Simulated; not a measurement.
Convergence study of shifted k-point meshes for GaAs (R3m, 2 atoms in the cell)

```
GaAs
1.0
    0.00000     2.83913     2.83913
    2.83913     0.00000     2.83913
    2.83913     2.83913     0.00000
Ga As
1 1
Direct
  0.00508   0.00508   0.00508
  0.25000   0.25000   0.25000
```

Level of theory: PBEsol, PAW files made with PBE (plane waves).

Base settings: basis.ecutwfc = 420 eV; kpoints.mp_grid.grid = 8 8 8; hamiltonian.xc = pbesol; hamiltonian.pseudopotentials = {kind: paw} (the program's default PAW files); scf.occupations.method = fermi_dirac; scf.occupations.width = 0.02 eV.

In this ladder: kpoints.mp_grid.shift = 0.5 0.5 0.5.

Shifted meshes do not hold Γ, so a gap read on them misses any band edge there.

Only quantities that move along the ladder and can be compared are tabulated.

The count of work is k-points × plane waves × bands × iterations; it is no time. 

The starting cell has typed, rounded lattice constants, without a prior relaxation at this level. Its lattice was rescaled by up to half a per cent. One atom was moved a little off its site on purpose. The program's pressure includes its estimate of the finite-basis (Pulay) stress.

| kpoints.mp_grid.grid | free energy less the last step's (meV/atom) | pressure (GPa) | largest difference of a force vector from the last step's (eV/Å) | gap on the mesh (eV) | count of work / last |
|---|---|---|---|---|---|
| 2 2 2 | 76.28 | -0.31 | 0.621 | 1.962 | 0.0017 |
| 3 3 3 | 9.31 | -0.62 | 0.111 | 1.286 | 0.0052 |
| 4 4 4 | 2.07 | -0.62 | 0.012 | 1.281 | 0.0099 |
| 5 5 5 | 0.79 | -0.60 | 0.009 | 1.085 | 0.019 |
| 6 6 6 | 0.42 | -0.59 | 0.011 | 1.097 | 0.028 |
| 7 7 7 | 0.26 | -0.59 | 0.009 | 1.013 | 0.043 |
| 8 8 8 | 0.16 | -0.59 | 0.007 | 1.000 | 0.059 |
| 9 9 9 | 0.11 | -0.58 | 0.005 | 0.905 | 0.084 |
| 10 10 10 | 0.07 | -0.58 | 0.003 | 0.827 | 0.11 |
| 11 11 11 | 0.05 | -0.58 | 0.002 | 0.763 | 0.14 |
| 12 12 12 | 0.04 | -0.58 | 0.002 | 0.710 | 0.18 |
| 13 13 13 | 0.02 | -0.58 | 0.001 | 0.664 | 0.23 |
| 14 14 14 | 0.02 | -0.58 | 0.001 | 0.626 | 0.28 |
| 16 16 16 | 0.01 | -0.58 | 0.000 | 0.563 | 0.40 |
| 18 18 18 | 0.00 | -0.58 | 0.000 | 0.516 | 0.56 |
| 20 20 20 | 0.00 | -0.58 | 0.000 | 0.479 | 0.76 |
| 22 22 22 | 0.00 | -0.58 | 0.000 | 0.449 | 1.0 |

Coarsest kpoints.mp_grid.grid that holds the free energy within 1 meV/atom of the last step, with all finer ones: 5 5 5, at 0.019 of the last step's count of work; the step before is off by 2.1 meV/atom.

Coarsest kpoints.mp_grid.grid that holds the forces within 0.005 eV/Å of the last step, with all finer ones: 9 9 9, at 0.084 of the last step's count of work; the step before is off by 0.007 eV/Å.

The gap on the mesh jumps up and down from mesh to mesh; it is no smooth measure of convergence.

Keys are those of the program.
